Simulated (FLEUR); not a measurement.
# Equation of state of antifluorite Be2C (space group 225): energy against volume (FLEUR, LDA)

```
CELL_PARAMETERS angstrom
      0.00000     2.08560     2.08560
      2.08560     0.00000     2.08560
      2.08560     2.08560     0.00000
ATOMIC_POSITIONS crystal
  Be 0.25000 0.25000 0.25000
  Be 0.75000 0.75000 0.75000
  C  0.00000 0.00000 0.00000
```

Level of theory: FLEUR with LDA (Perdew-Zunger), all-electron FLAPW (FLEUR), scalar-relativistic valence. Settings: Kmax = 4.56 1/bohr; GmaxXC = 22.8 1/bohr; xcFunctional = pz; jspins = 1; l_soc = F; mode = hist; fermiSmearingEnergy = 0.00036749 Htr; mesh (inpgen div1-3) = 13 13 13; inpgen gamma flag = false; Gmax = 22.8 1/bohr; numbands = 0; maxIterBroyd = 99; imix = Anderson; alpha = 0.05; precondParam = 0; minDistance = 1e-05 me/bohr^3. The cell above is the first row's. The rows scale it uniformly. In all rows fractional positions and the k mesh are held. E is the free energy at the stated smearing, counted from the lowest row.

| V (Å^3/atom) | E (meV/atom) |
|---|---|
| 6.048 | ? |
| 6.179 | 12.13 |
| 6.311 | 4.01 |
| 6.442 | 0.15 |
| 6.574 | 0.00 |
| 6.705 | 3.31 |
| 6.837 | 9.81 |
| 6.968 | 19.14 |
| 7.100 | 31.14 |

Taking the third-order Birch-Murnaghan form, a cubic in V^(-2/3) for E over the 8 complete rows: With u = V^(-2/3) - 0.283, the rows have u = 0.013976, 0.009820, 0.005837, 0.001958, -0.001766, -0.005398, -0.008888, -0.012296. Least squares gives E = 1.323 - 912.85·u + 121884·u² - 90526·u³. Residuals (row less fit): 0.005, -0.017, 0.021, -0.002, -0.006, -0.006, 0.012, -0.004; standard error 0.015 (degrees of freedom: 4). Its minimum lies at u = 0.003761, so V0 = (0.286761)^(-3/2) = 6.512. There d²E/du² = 241700 and d³E/du³ = -543200, so B0 = (4/9) × 6.512^(-7/3) × 241700 × 0.160218 = 217 GPa (the last factor turns the table's units into GPa), and B0' = 4 + (2/3) × 0.286761 × (-543200)/241700 = 3.6.

Task: Predict the withheld E at V = 6.048 from the fit, and compare with the calculation.

Result: u = 0.018249, so E = 1.323 - 912.85 × 0.018249 + 121884 × 0.018249² - 90526 × 0.018249³ = 24.705 meV/atom. The calculation gives 24.66 meV/atom, 0.045 meV/atom below the prediction (0.1 % of the range of E in the table). The row lies outside the fitted rows, so this is an extrapolation. From the scatter of the fitted rows alone, a prediction at this place has a standard error of 0.045 meV/atom, so the miss is 1.0 times that.

Carrying the step between the two nearest rows on in a straight line would have given 20.19, off by 4.47; series whose last step already gives the withheld value aren't shown. The scan was laid around a cell of about the measured size, scaled by a guess for this functional. The runs keep the symmetry of the cell, so they don't test it for distortions. Values depend on the basis (sphere radii, cutoffs, local orbitals), which need not be converged. Cutoffs and mesh are single choices, not tested for convergence of this quantity. Series with a scatter that would blur these digits, or in which a gap closes, are not shown. Nor are scans whose minimum lies at an end fitted in this form.
